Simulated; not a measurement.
A computed series for P: pressure series

The reference is P (space group R-3m, No. 166; a = 3.441 Å, c = 8.785 Å (hexagonal axes); a cell from a computed database, its experimental status unchecked).

Cell and atoms are relaxed at each pressure.

Level of theory: PBEsol, PAW, cutoff 420 eV, scalar-relativistic without spin-orbit coupling.

Notes on the quantities. enthalpy: H = E + PV relative to the base's energy.

```
change            c/a ratio       enthalpy  shortest interatomic distance
----------------  ---------  -------------  -----------------------------
base                  2.553              –                        2.311 Å
pressure −2 GPa       2.593  -0.19 eV/atom                        2.316 Å
pressure −1 GPa       2.572  -0.09 eV/atom                        2.313 Å
pressure 0.3 GPa      2.550  +0.03 eV/atom                        2.310 Å
pressure 0.7 GPa      2.545  +0.07 eV/atom                        2.309 Å
pressure 1.5 GPa      2.534  +0.14 eV/atom                        2.307 Å
pressure 3 GPa        2.463  +0.27 eV/atom                        2.324 Å
pressure 5 GPa        2.455  +0.45 eV/atom                        2.321 Å
pressure 7.5 GPa      2.448  +0.66 eV/atom                        2.321 Å
pressure 10 GPa       2.448  +0.87 eV/atom                        2.350 Å
```

Load acts through the strain it causes; cell and atoms are relaxed under it. No phonon test of stability was made. No other phases were tried under pressure. This is not the structure that P has at room temperature and ambient pressure.
